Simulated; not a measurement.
Functionals compared on a constructed model of the (111) surface of silicon, (√3x√3)R30° Ag adatom at H3 (bottom of the slab: 3 F on 3 bottom sites), in the program (plane waves, PAW). The structure was relaxed with PBE; the other rows are single points on it. Cutoff 420 eV (500 eV for r2SCAN).

Set-up: 28 atoms, 13.4 Å thick at the start with caps and adatoms (thin: gaps and levels are the slab's own); mesh 5x5x1; 0.025 eV smearing; dipole correction on; 6 atoms held, the rest relaxed; start symmetry kept, larger cells not searched; no spin (no spin-polarised run to compare, though such a face may carry moments), no spin-orbit, no U. The slab shows no gap over 0.04 eV on its mesh. In PBE it is, or lies within 0.01 eV a 1x1 cell of, the lowest of the 2 structures of its composition computed so far; subsurface sites and larger cells were not tried. These notes are the PBE run's.

```
functional  work function of the top face (eV)  rough cost of the single point
----------  ----------------------------------  ------------------------------
PBE                                       4.52                               –
r2SCAN                                       ?     very roughly 3 core-minutes
```

Task: Complete the blanks.

Result: 
- r2SCAN, work function of the top face (eV): 4.54

The program is a first-principles code.
